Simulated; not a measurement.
Starting geometry of a relaxation of a model of amorphous Si24O49H2, as a machine-learned potential (CHGNet) left it. It is a model cell: composition and starting density were chosen by hand, and all elements were melted together.

```
H2O49Si24
1.0
   10.35896     0.00000     0.00000
    0.00000    10.35896     0.00000
    0.00000     0.00000    10.35896
Si O H
24 49 2
Cartesian
  3.93376   2.99080   2.14744
  2.55780   6.77862  10.25263
  3.03892   2.44921   7.20064
  2.28083   5.34028   7.63820
  7.40824   1.18570   7.79748
  9.11000   9.64263   0.37808
  9.34087  10.03937   5.96268
  1.04821   0.71210   5.49857
  3.21741   6.54401   4.83866
  7.66945   7.14482  10.17700
  5.88240   3.40723   6.21989
  8.41327   3.38364   9.45656
  7.07140   0.47139   2.25190
  4.55982   0.07885   8.54783
  6.70203   3.36944   3.20630
  3.48118   0.54714   3.85141
 10.21507   6.80969   0.96504
  4.08134   0.34389   1.06352
  7.03769   5.02548   8.41494
  3.24989   5.84004   2.55108
  1.27461   9.47620   0.17673
  7.32094   8.45352   4.40550
  4.64966   9.06939   5.84864
  7.93142   6.07202   2.58488
  6.84541   3.95052   9.67310
  4.39431   5.97372   3.77197
  1.92167   0.23767   4.22244
  7.43119   6.92017   3.86157
  3.97984  10.02432   2.59269
  2.96888   4.30429   2.07622
  4.42902   0.16905   5.13725
  6.10356   4.76412   7.12851
  7.10426   6.62387   1.25867
  3.77405   1.98312   0.89517
  5.83675   0.53421   1.24580
  7.88208   8.77238  10.12680
  7.28368   1.84812   3.12676
  6.14125   8.49732   5.52422
  8.40796   1.86302   8.89784
  8.76605   8.81307   5.07386
  6.84215   6.57751   8.90300
  0.55099   9.78822   6.47068
  2.98005   5.67399   6.18899
  6.08602   0.63543   8.52096
  4.35017   2.91644   6.35028
  9.81836   1.03912   5.08781
  3.62813   2.14573   3.52448
  3.57105   6.74365   1.19360
 10.34340   8.54551   1.10794
  3.08494   6.05636   8.90374
  3.48795   1.26987   8.21759
  6.26334   3.76222   4.70590
  2.00182   8.24687   9.77642
  8.53051   0.33768   1.43236
  0.74678   5.85507   7.57470
 10.32677  10.17985   9.77091
  4.44984   9.23358   7.45110
  1.82901   1.90430   6.25575
  9.21223   6.59750  10.06789
  7.01691   9.51288   3.21508
  2.07229   6.43047   3.60782
  2.20183   0.07128   0.99012
  3.50502   8.06593   5.28838
  5.46067   3.56511   2.18874
  2.43898   3.74692   7.96462
  6.96034   2.27862   6.68417
  7.83773   4.46377   2.76786
  9.53971   6.36399   2.35319
  4.24626   9.84818  10.01046
  8.64658   4.52644   8.22180
  8.24730  10.34210   7.11314
  1.22069   6.07094   0.57767
  9.45714   3.54003   0.32419
 10.32596   5.33349   7.86935
  9.19736   3.11429   1.16176
```

Calculation: PBE, scalar-relativistic without spin-orbit coupling (plane waves to 420 eV, PAW). Sampling: the zone centre alone; Fermi-Dirac width 0.02 eV; no spin polarisation. The cell may change its volume, not its shape.

Neighbours within Si-Si 2.60 Å, Si-O 2.04 Å, Si-H 1.70 Å, O-O 1.58 Å, O-H 1.16 Å, H-H 0.90 Å count as bonded. Two cations that share two anions don't count as bonded, nor two that share one unless they lie closer than Si-Si 2.38 Å.

### Question
What does the relaxation do?

### Answer
The energy falls by 4 meV/atom in 19 steps, and the largest force component goes from 0.32 to 0.021 eV/Å. Self-consistency was reached. The volume changes by +4.1 %, to 1156.7 Å³ (the energy change holds a step of up to some meV/atom where a fresh plane-wave basis is taken at the new cell). Stress components of up to 0.6 GPa stay. Mean coordination at one set of cut-offs (metal atoms count anions alone where O, N, F or Cl are present): Si 4.04 to 4.04, O 2.02 to 2.02, H 1.00 to 1.00.

### Question
Which 12 atoms move most, and how (Å, apart from the cell's own change and a common shift)?

### Answer

| atom | dx | dy | dz |
|---|---|---|---|
| H75 | 0.49 | -0.32 | -0.40 |
| O37 | 0.09 | 0.20 | -0.28 |
| O67 | -0.25 | 0.25 | 0.00 |
| O28 | -0.15 | 0.28 | -0.12 |
| O60 | -0.01 | 0.31 | 0.10 |
| Si24 | -0.16 | 0.20 | -0.05 |
| O50 | -0.14 | -0.13 | 0.14 |
| Si22 | -0.04 | 0.22 | -0.01 |
| O33 | -0.05 | 0.17 | -0.10 |
| O72 | -0.07 | 0.02 | 0.19 |
| O30 | -0.10 | -0.07 | 0.15 |
| O68 | -0.16 | 0.10 | 0.03 |
